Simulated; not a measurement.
Related cells compared by their work function (top / bottom face where they differ).

Cell A: a slab of Pt (fcc, Fm-3m) cut along (111), 46 atoms, hexagonal cell of 8.43 Å (61.5 Å²), symmetry P3m1 within 0.02 Å, 11.4 Å thick under 17 Å of vacuum, in-plane vectors held at the crystal's; planes from bottom to top: Pt9 × 5 | La; added, foreign or displaced atoms, above the top plane: La bound to 3 Pt at 2.70 Å; spin state with PBE: run without spin, k-point mesh 5×5×1.
```
CELL_PARAMETERS angstrom
      8.42551     0.00000     0.00000
      4.21276     7.29671     0.00000
      0.00000     0.00000    28.12747
ATOMIC_POSITIONS crystal
  Pt 0.88834 0.22250 0.28427
  Pt 0.22250 0.22250 0.28427
  Pt 0.55549 0.22235 0.28489
  Pt 0.88873 0.55587 0.28471
  Pt 0.22235 0.55549 0.28489
  Pt 0.55549 0.55549 0.28489
  Pt 0.88873 0.88873 0.28471
  Pt 0.22250 0.88834 0.28427
  Pt 0.55587 0.88873 0.28471
  Pt 0.99970 0.99970 0.36603
  Pt 0.33394 0.99970 0.36603
  Pt 0.66677 0.99979 0.36718
  Pt 0.99970 0.33394 0.36603
  Pt 0.33342 0.33342 0.36710
  Pt 0.66649 0.33342 0.36710
  Pt 0.99979 0.66677 0.36718
  Pt 0.33342 0.66649 0.36710
  Pt 0.66677 0.66677 0.36718
  Pt 0.11111 0.11111 0.44544
  Pt 0.44442 0.11080 0.44770
  Pt 0.77811 0.11080 0.44770
  Pt 0.11080 0.44442 0.44770
  Pt 0.44444 0.44444 0.44848
  Pt 0.77811 0.44442 0.44770
  Pt 0.11080 0.77811 0.44770
  Pt 0.44442 0.77811 0.44770
  Pt 0.77778 0.77778 0.44836
  Pt 0.89025 0.22154 0.52784
  Pt 0.22154 0.22154 0.52784
  Pt 0.55547 0.22240 0.52949
  Pt 0.88891 0.55551 0.52932
  Pt 0.22240 0.55547 0.52949
  Pt 0.55547 0.55547 0.52949
  Pt 0.88891 0.88891 0.52932
  Pt 0.22154 0.89025 0.52784
  Pt 0.55551 0.88891 0.52932
  Pt 0.00037 0.00037 0.61165
  Pt 0.33260 0.00037 0.61165
  Pt 0.66741 0.99852 0.61259
  Pt 0.00037 0.33260 0.61165
  Pt 0.32918 0.32918 0.61325
  Pt 0.67497 0.32918 0.61325
  Pt 0.99852 0.66741 0.61259
  Pt 0.32918 0.67497 0.61325
  Pt 0.66741 0.66741 0.61259
  La 0.44444 0.44444 0.68843
```

Cell B: a slab of Pt (fcc, Fm-3m) cut along (111), 21 atoms, hexagonal cell of 5.62 Å (27.3 Å²), symmetry P3m1 within 0.02 Å, 11.4 Å thick under 17 Å of vacuum, in-plane vectors held at the crystal's; planes from bottom to top: Pt4 × 5 | La; added, foreign or displaced atoms, above the top plane: La bound to 3 Pt at 2.70 Å; spin state with PBE: run without spin, k-point mesh 10×10×1.
```
LaPt20
1.0
    5.61701     0.00000     0.00000
    2.80850     4.86447     0.00000
    0.00000     0.00000    28.12747
Pt La
20 1
Direct
  0.83336   0.33336   0.28481
  0.33329   0.33336   0.28481
  0.83336   0.83329   0.28481
  0.33333   0.83333   0.28476
  0.99967   0.00017   0.36693
  0.50017   0.00017   0.36693
  0.00000   0.50000   0.36681
  0.50017   0.49967   0.36693
  0.16581   0.16838   0.44755
  0.66667   0.16667   0.44855
  0.16581   0.66581   0.44755
  0.66838   0.66581   0.44755
  0.83422   0.33422   0.53025
  0.33155   0.33422   0.53025
  0.83422   0.83155   0.53025
  0.33333   0.83333   0.52732
  0.00928   0.99536   0.61405
  0.49536   0.99536   0.61405
  0.00000   0.50000   0.61746
  0.49536   0.50928   0.61405
  0.66667   0.16667   0.68938
```

Computed with an electronic-structure code (plane waves, PAW), its PAW set soft_1, cutoff 420 eV, 500 eV for r2SCAN. The structures are at rest with PBE, within the held lattices; other levels are single points on them. Neutral cells; Fermi-Dirac smearing of at most 0.10 eV in the solids, energies taken to zero width. The lattices are those relaxed with PBE, so at other levels the solids can be strained, which adds to the spread. Larger cells are relaxed from a start prepared with the learned potential CHGNet, on a coarser mesh till forces fall under 0.03 eV/Å, which some starts already meet. Cells are local rest points, mostly with their start's symmetry. Spin-orbit coupling is left out. Values are for these cell sizes. A dispersion term ran beside these levels; it doesn't touch the electrons. Vacuum level less Fermi level; the slabs are metallic.

Q: Give the work function (top / bottom face where they differ) (eV) at the level r2SCAN, cell by cell.

A: 
| system | r2SCAN |
|---|---|
| A | 2.56 / 5.75 |
| B | 2.00 / 5.76 |

With r2SCAN the top face's value of A exceeds that of B by 0.56 eV.

Q: And at the other levels?

A: 
| cell | PBE |
|---|---|
| A | 2.69 / 5.68 |
| B | 2.05 / 5.69 |

With PBE the top face's value of A exceeds that of B by 0.64 eV.

The program is an electronic-structure code.
